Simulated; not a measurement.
One base run on a (101) slab of Mg(TiS2)2 (cut from a parent of space group no. 1; 14 atoms in the cell) and variants with one to three settings moved

```
MgTi2S4
1.0
    3.58547     0.00000     0.00000
   -0.06543    19.38581     0.00000
    0.00000     0.00000    16.79090
Mg Ti S
2 4 8
Cartesian
  2.38190  16.93926   7.28030
  0.58771  16.31099  10.32120
  2.41269   1.72935   6.02019
  0.58891  13.70367   7.66929
  0.61849   1.10108   9.06109
  2.38018  13.07540  10.71009
  0.62275   2.77252   7.29340
  2.38201  12.75664   6.41689
  2.34785  19.25323   7.75009
  0.58880  15.85823   5.99999
  2.41402   2.14424  10.33419
  0.58782  12.12836   9.45769
  0.55365  18.62495  10.79091
  2.38008  15.22996   9.04089
```
Moments meant for the start (each program seeds them in its own way; μB, in the order of the atoms Mg Mg Ti Ti Ti Ti S S S S S S S S): 0.0 0.0 1.0 1.0 1.0 1.0 0.0 0.0 0.0 0.0 0.0 0.0 0.0 0.0.

Base run A: LDA (PW92), PAW files made with PBE run with an electronic-structure code, self-consistent single point.

Its settings: basis.ecutwfc = 420 eV; kpoints.mp_grid.grid = 6 1 1; hamiltonian.xc = lda; hamiltonian.pseudopotentials = {kind: paw} (the program's default PAW files); magnetization.spin_polarized = true; scf.occupations.method = cold; scf.occupations.width = 0.136 eV.

The starting cell comes from a database of computed structures (which also holds hypothetical and non-ambient phases and stackings), without a prior relaxation at this level. The slab is cut from that crystal, and its faces are unrelaxed. It is no continuous layer: the atoms form strips that run along the first lattice vector, with a wide empty gap between them along the second, so the strips' edges are bare too. The magnetic order is the one reached from the typed start; others were not searched systematically. In the base run, forces exceed 1 eV/Å.

ΔF is the free energy per atom less that of run A. A dash stands where there is no value to compare (another energy zero or no entropy term, no result, no spin, no clean gap, or a mesh too coarse for one). Total energies depend on the potentials, the functional and any Hubbard or dispersion term, so they are compared only between runs that share all of them.

These are the values that this program gave, and no reference: magnetic slabs can end in a higher state.

```tsv
run	change	ΔF (meV/atom)	largest force (eV/Å)	size of the net moment (μB/atom)	k-points
A	base	0.00	3.113	0.30	4
B	vacuum of 18 angstrom (first run: 12 Å); efield.axis: default → 3; efield.dipole_correction: default → true	0.85	3.119	0.30	4
C	crystal.symmetry.detect: default → false	0.00	3.113	0.30	4
D	kpoints.mp_grid.shift: default → 0.5 0 0	0.32	3.121	0.29	3
E	scf.occupations.width: 0.136 eV → 0.05 eV	-0.21	3.093	0.31	4
F	hamiltonian.xc: lda → pbe [PBE]	–	2.538	0.30	4
G	non-collinear run, moments along x; magnetization.spin_polarized: true → default; magnetization.noncollinear: default → true; spin_axis: default → 1 0 0	0.00	3.113	0.30	4
H	scf.convergence.dr2_threshold: default (1e-07 eV) → 0.001 eV	0.00	3.113	0.30	4
I	basis.precision: default → f64	0.00	3.113	0.30	4
J	scf.mixing.algorithm: default (the program chose MSR1) → anderson; scf.mixing.beta: default → 0.2	0.00	3.113	0.30	4
```

Run E against A: The free energy hardly moves (within 1 meV/atom), the largest force goes from 3.113 to 3.093 eV/Å and the size of the net moment moves little (0.30 to 0.31 μB/atom).

Run F against A: The largest force goes from 3.113 to 2.538 eV/Å and the size of the net moment stays at 0.30 μB/atom.

Run J against A: The free energy hardly moves (within 1 meV/atom), the largest force stays at 3.113 eV/Å and the size of the net moment stays at 0.30 μB/atom.

Keys are those of the program.
